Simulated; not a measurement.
# Response to strain in NbC

Consider NbC in the rock salt structure (space group Fm-3m, No. 225; a = 4.4822 Å; relaxed with 0.1 eV smearing). Axes: x, y, z lie along the cube axes.

Strains are applied to the cell and any free atomic positions relax.

Method: r2SCAN/PAW, no SOC.

Candidates:
(a) uniaxial strain ε_zz = −3.71 %
(b) uniaxial strain ε_xx = +0.48 %
(c) uniaxial strain ε_zz = −5.31 %
(d) uniaxial strain ε_xx = −4.84 %

Notes on the quantities. energy relative to the base: free energy F.

Q: Order them by energy relative to the base, lowest first.

A: (b) uniaxial strain ε_xx = +0.48 % (+0.5 meV/atom), (a) uniaxial strain ε_zz = −3.71 % (+37 meV/atom), (d) uniaxial strain ε_xx = −4.84 % (+66 meV/atom), (c) uniaxial strain ε_zz = −5.31 % (+81 meV/atom)

Stability against distortions was not tested. All final runs are without spin polarisation. An odd electron count without spin: NbC.
